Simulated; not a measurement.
**Input and output of a self-consistent single point for LaCuSeO (P4/nmm, 8 atoms in the cell) (unnamed code)**

Computed with PBEsol, PAW files made with PBE (plane waves; the unnamed code).

Input as run:

Unnamed-code input:
```yaml
crystal:
  lattice:
    - [4.069510, 0.000000, 0.000000]
    - [0.000000, 4.069510, 0.000000]
    - [0.000000, 0.000000, 8.824540]
  atoms:
    - { symbol: La, position_ang: [0.000000, 2.034755, 7.588928] }
    - { symbol: La, position_ang: [2.034755, 0.000000, 1.235612] }
    - { symbol: Cu, position_ang: [2.034755, 2.034755, 4.412270] }
    - { symbol: Cu, position_ang: [0.000000, 0.000000, 4.412270] }
    - { symbol: Se, position_ang: [0.000000, 2.034755, 2.919070] }
    - { symbol: Se, position_ang: [2.034755, 0.000000, 5.905470] }
    - { symbol: O, position_ang: [2.034755, 2.034755, 0.000000] }
    - { symbol: O, position_ang: [0.000000, 0.000000, 0.000000] }
kpoints:
  mp_grid: { grid: [5, 5, 3] }
hamiltonian:
  xc: pbesol
  pseudopotentials: { paw: { folder: ./paw }, kind: paw }
scf:
  occupations: { method: fixed }
output:
  forces: true
  eigenvalues: true
  stress: true
```

Output, abridged:

```
WARN basis.ecutwfc = 420 eV, the default
WARN dft: RAYON_NUM_THREADS=1 ignored (pool sized by the plan → 1); use --threads N
Pseudopotentials: kind: paw
Pseudopotential: La, paw, valence charge 11
Pseudopotential: Cu, paw, valence charge 19
Pseudopotential: Se, paw, valence charge 16
Pseudopotential: O, paw, valence charge 6
Crystal: 8 atoms, lattice volume = 146.142 Å³
Basis set: ecut = 420 eV, 2853 PW (Γ), exchange–correlation on 60×60×120 points (8 copies of the dense FFT grid, shifted against one another)
Bands: 63, of which v1, the nominal top of the filled ones, is band 52 counted from 1 (51 counted from 0)
Symmetry: 16 space group operations
Space group: P4/nmm (ITA 129), of the structure as read, at distance tolerance 5.3e-5 Å
k-points: 12 of 75
PAW frozen core: La, regenerated for the run's functional, and the local potential with it
PAW frozen core: Cu, regenerated for the run's functional, and the local potential with it
PAW frozen core: Se, regenerated for the run's functional, and the local potential with it
PAW frozen core: O, regenerated for the run's functional, and the local potential with it
Initial density: superposition of atomic densities (chi_scale 0.1, normalization cell, long waves kept (reshape's long-wave potential 0.39 eV rms))
Initial wavefunctions: pseudopotential atomic-orbital guess
Eigensolver: davidson
Functional: x = pbesol(κ = 0.804, μ = 0.12345679012345678), c = pbesol(β = 0.046)
SCF iter   1: F=—  HF=-37483.429531 eV  |F-HF|=—  |Δ(HF+E_count)|=         —  Δρ=6.79e-2  dr2=7.79e0  ethr=3.10e-3  ⟨swp⟩=5.3  Hψ=2320  notcnv=0  defer=58
all-band conjugate gradients solve this SCF's bands
preconditioner: auto → Resta (q_TF=auto, 2.578 Å⁻¹)
SCF iter   2: F=—  HF=-37482.075044 eV  |F-HF|=—  |Δ(HF+E_count)|=    1.35e0  Δρ=2.83e-2  dr2=1.37e0  ethr=3.10e-3  ⟨swp⟩=3.9  Hψ=1410  notcnv=0  defer=97
SCF iter   3: F=—  HF=-37481.868617 eV  |F-HF|=—  |Δ(HF+E_count)|=   2.06e-1  Δρ=2.08e-2  dr2=5.19e-1  ethr=1.32e-3  ⟨swp⟩=2.6  Hψ=1171  notcnv=0  defer=95
SCF iter   4: F=—  HF=-37481.944508 eV  |F-HF|=—  |Δ(HF+E_count)|=   7.59e-2  Δρ=2.65e-2  dr2=7.23e-1  ethr=4.99e-4  ⟨swp⟩=3.0  Hψ=1548  notcnv=0  defer=105
SCF iter   5: F=—  HF=-37481.771722 eV  |F-HF|=—  |Δ(HF+E_count)|=   1.73e-1  Δρ=4.27e-3  dr2=3.07e-2  ethr=4.99e-4  ⟨swp⟩=2.7  Hψ=1006  notcnv=0  defer=106
SCF iter   6: F=—  HF=-37481.769844 eV  |F-HF|=—  |Δ(HF+E_count)|=   1.88e-3  Δρ=1.50e-3  dr2=5.04e-3  ethr=2.95e-5  ⟨swp⟩=3.0  Hψ=1103  notcnv=0  defer=108
SCF iter   7: F=—  HF=-37481.770483 eV  |F-HF|=—  |Δ(HF+E_count)|=   6.40e-4  Δρ=6.68e-4  dr2=7.25e-4  ethr=4.85e-6  ⟨swp⟩=2.8  Hψ=1251  notcnv=0  defer=108
SCF iter   8: F=—  HF=-37481.770229 eV  |F-HF|=—  |Δ(HF+E_count)|=   2.54e-4  Δρ=2.13e-4  dr2=1.00e-4  ethr=6.97e-7  ⟨swp⟩=2.0  Hψ=1223  notcnv=0  defer=108
SCF iter   9: F=—  HF=-37481.770246 eV  |F-HF|=—  |Δ(HF+E_count)|=   1.72e-5  Δρ=1.41e-4  dr2=2.44e-5  ethr=9.64e-8  ⟨swp⟩=2.1  Hψ=1018  notcnv=0  defer=91
SCF iter  10: F=—  HF=-37481.770212 eV  |F-HF|=—  |Δ(HF+E_count)|=   3.46e-5  Δρ=6.18e-5  dr2=4.68e-6  ethr=2.35e-8  ⟨swp⟩=2.0  Hψ=995  notcnv=0  defer=76
SCF iter  11: F=—  HF=-37481.770212 eV  |F-HF|=—  |Δ(HF+E_count)|=   2.32e-7  Δρ=4.12e-5  dr2=1.82e-6  ethr=4.50e-9  ⟨swp⟩=1.3  Hψ=688  notcnv=0  defer=76
SCF iter  12: F=-37481.770211 eV  HF=-37481.770211 eV  |F-HF|=2.67e-8  |Δ(HF+E_count)|=   1.44e-7  Δρ=4.65e-6  dr2=4.36e-8  ethr=9.62e-11  ⟨swp⟩=12.8  Hψ=4567  notcnv=0
SCF 1 converged in 12 iterations: F = -37481.770211 eV  dr2 = 4.36e-8
SCF converged after 12 iterations
Free energy (F): -37481.770211 eV
Harris-Foulkes:  -37481.770211 eV  (|F-HF|=2.67e-8)
Internal energy: -37481.770211 eV  (E = F + TS)
E sigma→0 (E₀):  -37481.770211 eV
Fermi energy:    11.534048 eV
--- Per-component energies (eV) ---
  E_band       = -1594.263163
  E_kinetic    = 1452.566781
  E_local      = -20660.261641  (includes V_loc(G=0)·N_el)
  E_nonlocal   = 1378.667697
  E_hartree    = 9588.913083
  E_xc         = -731.536438
  E_vxc        = -829.533551  (∫ρ·V_xc dr)
  E_paw        = -18713.343519  (= ΣΔE_a)
  E_vpaw       = -2113.548235  (= ΣTr[D̂ρ^β])
  E_aug_tail   = 0.002524  (compensation charges beyond the density's cutoff)
  E_ewald      = -9799.616656
  E_core_change = 2.837957  (= ΣΔE_core)
  E_smearing   = -0.000000  (= −TS)
  E_closure    = -0.000000  (closes the sum)
  Σ components = -37481.770211   (vs F -37481.770211, Δ=0.00e0)
--- Forces (eV/Å), atoms counted from 1 ---
  atom   1  La     0.00000000     0.00000000     0.18779893
  atom   2  La     0.00000000     0.00000000    -0.18779893
  atom   3  Cu     0.00000000     0.00000000     0.00000000
  atom   4  Cu     0.00000000     0.00000000    -0.00000000
  atom   5  Se     0.00000000     0.00000000     0.21470180
  atom   6  Se     0.00000000     0.00000000    -0.21470180
  atom   7  O      0.00000000     0.00000000     0.00000000
  atom   8  O      0.00000000     0.00000000    -0.00000000
  max |Σ_I F_I| component: 5.55e-17 eV/Å
--- Stress (GPa, compression-positive) ---
       -4.284880       0.000000       0.000000
        0.000000      -4.284880       0.000000
        0.000000       0.000000      -3.928960
  P = ⅓ Tr σ = -4.1662 GPa (-41.662 kbar)
  The stress holds the Pulay correction. Without it, at fixed plane waves, as pw.x and ABINIT print it: P = -4.3074 GPa
--- Band table (eV; the first three rows and the last of 12) ---
  k-point 0: bands = ["-100.0094", "-100.0078", "-57.5705", "-57.5682", "-57.5630", "-57.5630", "-57.5504", "-57.5504", "-36.1827", "-36.1827", "-36.1826", "-36.1826", "-36.1796", "-36.1796", "-36.1789", "-36.1788", "-36.1779", "-36.1778", [...]
  k-point 1: bands = ["-100.0094", "-100.0078", "-57.5704", "-57.5682", "-57.5630", "-57.5630", "-57.5504", "-57.5504", "-36.1827", "-36.1827", "-36.1826", "-36.1826", "-36.1796", "-36.1796", "-36.1789", "-36.1788", "-36.1779", "-36.1778", [...]
  k-point 2: bands = ["-100.0093", "-100.0080", "-57.5702", "-57.5684", "-57.5619", "-57.5618", "-57.5517", "-57.5516", "-36.1827", "-36.1827", "-36.1827", "-36.1826", "-36.1796", "-36.1796", "-36.1789", "-36.1788", "-36.1779", "-36.1779", [...]
  k-point 11: bands = ["-100.0087", "-100.0085", "-57.5694", "-57.5692", "-57.5641", "-57.5629", "-57.5507", "-57.5495", "-36.1828", "-36.1828", "-36.1827", "-36.1827", "-36.1795", "-36.1795", "-36.1786", "-36.1786", "-36.1780", "-36.1779", [...]
```

The run converged in 12 iterations.

The starting cell comes from a database of computed structures (which also holds hypothetical and non-ambient phases and stackings), without a prior relaxation at this level. With a pressure of about -4 GPa the cell is away from its equilibrium volume at this level. The unnamed code's pressure includes its estimate of the finite-basis (Pulay) stress.
